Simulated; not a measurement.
**(Ti,Sn)O2: SnTiO$_{4}$**

A 24-atom cell of (Ti,Sn)O2 started in the polar orthorhombic (Pca2_1) structure, site fractions Ti 0.500, Sn 0.500, short-range order -0.50 among the nearest mixed sites of the first mixed sublattice (0 is random, a negative value favours unlike neighbours), space group P2/c at the end, an ordered arrangement that its symmetry holds.

These are PBE (plane waves to 420 eV, PAW) values and carry that method's errors. Scalar-relativistic, without spin–orbit coupling; the runs are not spin-polarised. Its k-point mesh 4×2×4, Fermi–Dirac width 0.01 eV.

The volume per atom is 11.37 Å³ and the O–Ti bonds (within 1.22 times the sum of covalent radii) is 1.980 Å on average, from 1.925 to 2.051 (24). The O–Sn bonds (within 1.22 times the sum of covalent radii) is 2.098 Å on average, from 2.053 to 2.160 (24) and the check of the structure type is not passed: over a tenth of the atoms count other neighbours than the ideal type within 1.2 times their shortest bond (scaled by covalent radii), so no mixing enthalpy is given. The PBE gap over the mesh and listed points off it is 2.62 eV.

```
SnTiO4
1.0
    5.69567     0.00000     0.00000
    0.00000     9.37736     0.08202
    0.00000     0.04135     5.11161
Ti Sn O
4 4 16
Direct
  0.58976   0.37500   0.29470
  0.58976   0.87500   0.29468
  0.91024   0.37500   0.79470
  0.91024   0.87500   0.79468
  0.42190   0.12500   0.79466
  0.42189   0.62500   0.79466
  0.07810   0.12500   0.29466
  0.07811   0.62500   0.29466
  0.85703   0.48487   0.11315
  0.85703   0.98487   0.11313
  0.64297   0.48487   0.61315
  0.64297   0.98487   0.61313
  0.13008   0.00676   0.63764
  0.13007   0.50676   0.63764
  0.36992   0.00676   0.13764
  0.36993   0.50676   0.13764
  0.36992   0.24324   0.45166
  0.36993   0.74324   0.45166
  0.13008   0.24324   0.95166
  0.13007   0.74324   0.95166
  0.64298   0.26512   0.97622
  0.64298   0.76512   0.97620
  0.85702   0.26512   0.47622
  0.85702   0.76512   0.47620
```
